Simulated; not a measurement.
Defect: interstitial B in 2H silicon carbide, charge state +1. The step: one B atom jumps by itself; the atom moves 1.06 Å along (-0.35, -0.17, -0.10) of the unit cell; the moving atom starts with neighbours 3 C at 1.69; 3 Si at 2.18 Å and ends with 2 C at 1.68, C at 1.72; Si at 1.95, 2 Si at 2.00 Å. DFT values are from the program (plane-wave PAW, 420 eV unless said) in a cell of 72 host sites, spin-restricted, static, with no finite-size correction. The host's phase is taken as given; its stability against other phases was not computed. The charge state is imposed; whether it is stable for some Fermi level was not computed. Sites that were not tried may lie lower. For the PBE band: the saddle point's order was not checked, and it lies on a symmetry element of the cell, where a band can be held.

| Level | Forward barrier (eV) | Cost of the band or of the saddle's single point |
|---|---|---|
| CHGNet universal potential (has no charge state), its own band | 0.44 | - |
| PBE, the Γ point alone, band relaxed | 0.49 | about 6 core-minutes (a rough figure) |
| PBE, a 2×2×2 k-point mesh shifted by half a step along c, same geometries | 0.41 | roughly 90 core-seconds |
| r2SCAN at 500 eV, the Γ point alone, same geometries | ___ | very roughly 50 core-seconds |

Q: Some entries are withheld; supply them.

A: 
- r2SCAN at 500 eV, the Γ point alone, same geometries, Forward barrier (eV): 0.47

The program is a first-principles code.
